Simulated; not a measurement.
End structure of the (113) surface of germanium (after relaxation the H atoms on top differ in height by up to 1.0 Å, while like Ge atoms there stay nearly level), top unpaired: 0 pairs of surface atoms bonded, H on every dangling bond (bottom of the slab, unlike the top: one pair of surface Ge atoms bonded, H on every dangling bond, free):

```
CELL_PARAMETERS angstrom
      8.14587     0.00000     0.00000
      2.03647     6.75420     0.00000
      0.00000     0.00000    29.50000
ATOMIC_POSITIONS crystal
  Ge 0.08991 0.01248 0.32894
  Ge 0.40269 0.00676 0.32834
  Ge 0.40201 0.35498 0.33951
  Ge 0.91960 0.36225 0.33984
  Ge 0.13459 0.47046 0.38397
  Ge 0.63844 0.44220 0.38056
  Ge 0.54043 0.80993 0.39542
  Ge 0.04945 0.82906 0.39790
  Ge 0.27621 0.90888 0.44297
  Ge 0.76945 0.91007 0.43926
  Ge 0.68087 0.27257 0.45534
  Ge 0.18225 0.27537 0.45572
  Ge 0.40909 0.36364 0.49978
  Ge 0.90909 0.36364 0.49978
  Ge 0.81818 0.72727 0.51450
  Ge 0.31818 0.72727 0.51450
  Ge 0.54539 0.81752 0.55864
  Ge 0.04638 0.81776 0.55851
  Ge 0.95645 0.18163 0.57307
  Ge 0.45745 0.18189 0.57309
  Ge 0.68409 0.27351 0.61708
  Ge 0.18393 0.27355 0.61671
  Ge 0.09357 0.63545 0.63173
  Ge 0.59513 0.63551 0.63189
  Ge 0.82122 0.72903 0.67488
  Ge 0.32098 0.72909 0.67432
  Ge 0.19166 0.08516 0.68743
  Ge 0.69211 0.08524 0.68788
  H  0.04634 0.92099 0.28419
  H  0.48520 0.92031 0.28246
  H  0.37530 0.46499 0.29304
  H  0.89130 0.47317 0.29352
  H  0.84814 0.61711 0.72105
  H  0.34682 0.61747 0.72054
  H  0.00077 0.10454 0.69701
  H  0.25686 0.17044 0.72975
  H  0.50118 0.10492 0.69748
  H  0.75709 0.17094 0.73019
```

Slab: 38 atoms, 13.4 Å thick at the start with caps and adatoms (thin: gaps and levels are the slab's own); k 4x4x1, smearing 0.025 eV, dipole-corrected; 4 atoms held, the rest relaxed; no symmetry held; no spin, no spin-orbit, no U. It is one candidate, not shown to be the stable structure of the face.

**Question.** What is the computed gap of the slab on its k-mesh (PBE)?

**Answer.** 0.78 eV

**Question.** What highest filled level below the top vacuum level does PBE give?

**Answer.** 4.65 eV
